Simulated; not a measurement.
For CsCl-type TiCo, PBE (PAW) gives:

```
Item                           Result
---------------------  --------------
lattice constant a            2.972 Å
enthalpy of formation  -0.381 eV/atom
```

**Question.** What does HSE06 (plane waves, PAW) give for the same quantities?

**Answer.** 
- lattice constant a: 2.938 Å (decreases by 1.1 %)
- formation enthalpy: -0.097 eV/atom (moves by +0.284 eV/atom)

For comparison: lattice constant a 2.995 Å (measured, room temperature, not corrected to a static lattice; as tabulated in Yamada et al. (2019), arXiv:1910.09660); formation enthalpy -0.428 ± 0.009 eV/atom (measured, 298 K, copied from a table, unchecked, not corrected to a static lattice; as tabulated in Wang et al. (2021), doi:10.1038/s41598-021-94550-5).

Changes are worked out from the printed values.

TiCo is at each level's own relaxed cell (PBE 13.12, HSE06 12.68 Å³/atom). Formation enthalpies are static-lattice values against hcp Ti and hcp Co; the HSE06 energy of hcp Co comes from a single-point run, not a relaxation.

The crystal itself was run without spin with PBE, HSE06; a magnetic state was not tried in these runs.

Caveats: exact exchange on metals is sensitive to the k mesh and can open a false gap (HSE06, run here on an 8×8×8 mesh for TiCo, which stayed gapless); the run warned that the count of filled bands differs between k points (HSE06). The program's density-functional and Hartree–Fock values are scalar-relativistic unless marked +SOC, with PAW data made under PBE.
